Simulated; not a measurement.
Start of a relaxation of Pb(S,Se,Te) alloy cell Pb8S3SeTe4 (rock salt start), prepared with a machine-learned potential:

```
CELL_PARAMETERS angstrom
     -6.32644     6.32606     6.32818
      6.32894    -6.32274     6.32736
      6.32825     6.32455    -6.32486
ATOMIC_POSITIONS crystal
  Pb 0.98753 0.23635 0.75123
  Pb 0.98004 0.46916 0.49010
  Pb 0.97904 0.75112 0.22873
  Pb 0.27610 0.03049 0.77787
  Pb 0.98848 0.00934 0.99627
  Pb 0.25722 0.24890 0.50718
  Pb 0.25074 0.48016 0.23027
  Pb 0.52915 0.77503 0.77915
  Pb 0.27588 0.76532 0.01007
  Pb 0.52737 0.02212 0.51764
  Pb 0.50081 0.23638 0.23732
  Pb 0.73330 0.48269 0.74963
  Pb 0.50017 0.49462 0.99455
  Pb 0.73893 0.76529 0.50509
  Pb 0.73794 0.00083 0.23815
  Pb 0.73161 0.22440 0.98133
  Se 0.50458 0.75398 0.24902
  S  0.50622 0.00451 0.00330
  S  0.50511 0.25149 0.75459
  Te 0.74439 0.49238 0.24284
  Te 0.50182 0.49990 0.50118
  S  0.74543 0.75366 0.00016
  S  0.75079 0.00457 0.75370
  Se 0.99035 0.24143 0.24128
  S  0.74592 0.24229 0.49595
  Te 0.99462 0.49230 0.99612
  Te 0.99961 0.75563 0.75543
  Te 0.25339 0.00305 0.25001
  Te 0.99681 0.00285 0.50011
  S  0.25058 0.24905 0.99807
  Te 0.25271 0.50019 0.75340
  Te 0.26335 0.76052 0.51026
```

Level of theory: PBE (plane waves to 420 eV, PAW). Spin–orbit coupling is left out. Its k-point mesh 3×3×3, Fermi–Dirac width 0.01 eV.

Held fixed: nothing of the cell; free forces relaxed under 0.03 eV/Å.

Q: What does it relax into, and how much energy is released?

A: The energy falls by 0.493 eV, and the end has space group P1.

```
CELL_PARAMETERS angstrom
     -6.37843     6.40472     6.28476
      6.45839    -6.45794     6.41792
      6.29430     6.37374    -6.33794
ATOMIC_POSITIONS crystal
  Pb 0.00854 0.23910 0.77003
  Pb 0.98107 0.47292 0.48719
  Pb 0.99685 0.75097 0.24691
  Pb 0.27216 0.00701 0.76874
  Pb 0.97826 0.98868 0.99969
  Pb 0.27406 0.25224 0.52647
  Pb 0.24278 0.47672 0.23003
  Pb 0.52209 0.76572 0.77159
  Pb 0.27048 0.76205 0.01250
  Pb 0.51872 0.99203 0.50405
  Pb 0.51681 0.23785 0.25334
  Pb 0.73551 0.46541 0.72464
  Pb 0.48257 0.47150 0.98411
  Pb 0.74863 0.75847 0.50657
  Pb 0.74315 0.98565 0.23245
  Pb 0.74621 0.23009 0.99372
  Se 0.50297 0.76216 0.25429
  S  0.50147 0.00869 0.00042
  S  0.49548 0.26151 0.75557
  Te 0.74597 0.50561 0.24845
  Te 0.49636 0.50572 0.49989
  S  0.75271 0.77786 0.00812
  S  0.74897 0.00728 0.75144
  Se 0.98951 0.25424 0.23790
  S  0.73969 0.25915 0.49330
  Te 0.99808 0.50581 0.99651
  Te 0.99792 0.75333 0.75080
  Te 0.24871 0.00737 0.25078
  Te 0.99746 0.00563 0.49857
  S  0.24971 0.26502 0.99342
  Te 0.24754 0.50675 0.74858
  Te 0.24957 0.75748 0.49991
```
